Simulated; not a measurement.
Starting structure for S on the 1x1 (111) surface of fcc Al, one in a 2x2 cell, started at the site 'bridge Al-Al (span 2.9 Å)'.

```yaml
crystal:
  lattice:
    - [5.71619, 0.00000, 0.00000]
    - [-2.85810, 4.95037, 0.00000]
    - [0.00000, 0.00000, 26.50000]
  atoms:
    - { symbol: Al, position: [0.16667, 0.33333, 0.36842] }
    - { symbol: Al, position: [0.16667, 0.83333, 0.36842] }
    - { symbol: Al, position: [0.66667, 0.33333, 0.36842] }
    - { symbol: Al, position: [0.66667, 0.83333, 0.36842] }
    - { symbol: Al, position: [0.33333, 0.16667, 0.45674] }
    - { symbol: Al, position: [0.33333, 0.66667, 0.45674] }
    - { symbol: Al, position: [0.83333, 0.16667, 0.45674] }
    - { symbol: Al, position: [0.83333, 0.66667, 0.45674] }
    - { symbol: Al, position: [0.00000, 0.00000, 0.54326] }
    - { symbol: Al, position: [0.00000, 0.50000, 0.54326] }
    - { symbol: Al, position: [0.50000, 0.00000, 0.54326] }
    - { symbol: Al, position: [0.50000, 0.50000, 0.54326] }
    - { symbol: Al, position: [0.16667, 0.33333, 0.63158] }
    - { symbol: Al, position: [0.16667, 0.83333, 0.63158] }
    - { symbol: Al, position: [0.66667, 0.33333, 0.63158] }
    - { symbol: Al, position: [0.66667, 0.83333, 0.63158] }
    - { symbol: S, position: [0.16667, 0.08333, 0.70026] }
```

The numbers are results of PBE (plane waves to 420 eV, PAW), not measurements.

Model: 17-atom slab, 7.0 Å thick at the start under the adsorbate (thin: gaps and levels are the slab's own), 6x6x1 mesh, Fermi-Dirac 0.1 eV, dipole correction, 8 atoms held, the rest relaxed; symmetry of the start imposed; spin-polarised, no spin-orbit, no U, no dispersion correction. Held atoms (counted from 1): 1, 2, 3, 4, 5, 6, 7, 8.

**Question.** Which atoms move most when this structure relaxes, how far, and what energy is gained?

**Answer.** the energy falls by 0.55 eV. At the end it is bonded to 3 Al. In PBE it is, or lies within 0.03 eV of, the lowest of the starts that converged. Moves over a fifth of the largest (Å, atoms counted from 1):

| atom | Δx | Δy | Δz |
|---|---|---|---|
| S17 | 0.72 | 0.41 | -0.20 |

Path of the relaxation:

```
step  E − E_final (eV)  largest force component (eV/Å)
----  ----------------  ------------------------------
1                0.554                           0.397
2                0.435                           0.342
3                0.325                           0.484
4                0.165                           0.553
5                0.034                           0.308
6                0.000                           0.036
7                0.000                           0.011
```
